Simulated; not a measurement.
Consider a (001) superlattice of 4 unit cells of PbTiO3 and 4 of NaTaO3 (both in the cubic perovskite type), in-plane lattice that of PbTiO3; the first cation plane of NaTaO3 is replaced by that of PbTiO3, so both interfaces are alike; the cell holds Pb5O24Ti4Ta4Na3 (PbTiO3 and NaTaO3 held in this type, which need not be the stable form; untilted and non-polar, as the cell's symmetry holds it, where a distortion can lie lower).

These are PBE (plane waves to 420 eV, PAW) values and carry that method's errors. Spin–orbit coupling is left out; the runs are not spin-polarised; with elements this heavy it can move edges by tenths of an eV. Its k-point mesh 9×9×1, Fermi–Dirac width 0.05 eV.

### Question
Predict its period and gap.

### Answer
```
Item                                                                                                                                                    Result
-----------------------------------------  -------------------------------------------------------------------------------------------------------------------
period                                                                                                                                                 32.09 Å
in-plane lattice vector                                                                                                                                3.967 Å
PBE gap of the superlattice by band count                                                            none or nearly none, so that it is metallic at this level
band offsets                               not given, since the middle of a layer isn't like its bulk (the averaged potential bends, or planes rumple or pair)
```
